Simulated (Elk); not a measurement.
**Several settings converged on Tb (P-3m1, 2 atoms in the cell)**

```yaml
crystal:
  lattice:
    - [1.79460, -3.10834, 0.00000]
    - [1.79460, 3.10834, 0.00000]
    - [0.00000, 0.00000, 5.67293]
  atoms:
    - { symbol: Tb, position: [0.33333, 0.66667, 0.25881], spin: 6.0 }
    - { symbol: Tb, position: [0.66667, 0.33333, 0.75000], spin: 6.0 }
```
(The spins are starting values, not results.)

Base method: PBEsol, all-electron FP-LAPW, Elk's shipped species files, APW+lo basis with extra local orbitals run with Elk.

Base settings: xctype = 22; spinpol = true; rgkmax = 7.5; stype = 3; swidth = 0.00367493 Ha; ngridk = 5 5 3; reducebf = 0.8; gmaxvr = 16 1/bohr; nxlo = 2; lorbcnd = true.

Core times come from one kind of shared machine, to one figure; runs under 30 s give none.

**The k-point mesh**

The second cell is the first with its lattice scaled by 0.98.

Only quantities that move along the ladder and can be compared are tabulated.

```tsv
ngridk	free energy less the last step's (meV/atom)	energy of the compressed cell less the first (meV/atom)	net moment (μB/atom)
2 2 1	-728.63	-172.32	5.772
3 3 2	1.44	-27.50	6.285
4 4 3	6.86	-20.33	6.172
5 5 3	0.43	-23.08	6.167
6 6 4	-7.43	-6.50	6.057
7 7 4	0.00	-16.99	6.082
```

Coarsest ngridk that holds the net moment within 0.05 μB/atom: not settled: the last two steps still differ by 0.025 μB/atom, over half the tolerance, so the ladder does not show it.

**The k-point mesh at a smearing width of 0.02 eV**

In this ladder: swidth = 0.000734986 Ha.

Only quantities that move along the ladder and can be compared are tabulated.

```tsv
ngridk	free energy less the last step's (meV/atom)	net moment (μB/atom)	core time / last (rough)
4 4 2	30.70	5.853	0.4
6 6 3	-9.30	6.081	0.4
8 8 5	1.44	6.161	0.4
10 10 5	0.00	6.116	1
```

Coarsest ngridk that holds the net moment within 0.05 μB/atom: not settled: the last two steps still differ by 0.045 μB/atom, over half the tolerance, so the ladder does not show it.

**The number of bands**

The mesh stays at the base's, so the ladder's end is converged at best in this setting alone.

Only quantities that move along the ladder and can be compared are tabulated.

In the first two rows the bands run out: each empty band per atom lets the net moment grow by at most 2 μB/atom, so the moment is capped near 1 and 3 μB/atom. These low moments and high energies come from too few bands and are not other magnetic states of Tb.

```csv
nempty,free energy less the last step's (meV/atom),net moment (μB/atom),core time / last (rough)
0.5 per atom,4897.08,0.997,1
1.5 per atom,3483.97,2.999,0.9
4.5 per atom,82.99,6.168,0.5
15.5 per atom,0.00,6.135,1
```

Coarsest nempty that holds the free energy within 5 meV/atom: not settled: the last two steps still differ by 83 meV/atom, over half the tolerance, so the ladder does not show it.

Coarsest nempty that holds the net moment within 0.05 μB/atom: not settled: the last two steps still differ by 0.034 μB/atom, over half the tolerance, so the ladder does not show it.

On the base run: the starting cell has typed, rounded lattice constants, without a prior relaxation at this level. Its lattice was rescaled by up to half a per cent. One atom was moved a little off its site on purpose. The magnetic order is the one reached from the typed start; others were not searched systematically. With U or open f shells several self-consistent states can exist. The f electrons are in the valence without U or exact exchange, which can misplace them near the Fermi level. Spin-orbit terms, which matter for f shells, are left out. Values depend on the basis (sphere radii, cutoffs, local orbitals), which need not be converged. Without a gap this mesh is coarse (it stands for a supercell whose shortest vector is 17 Å).
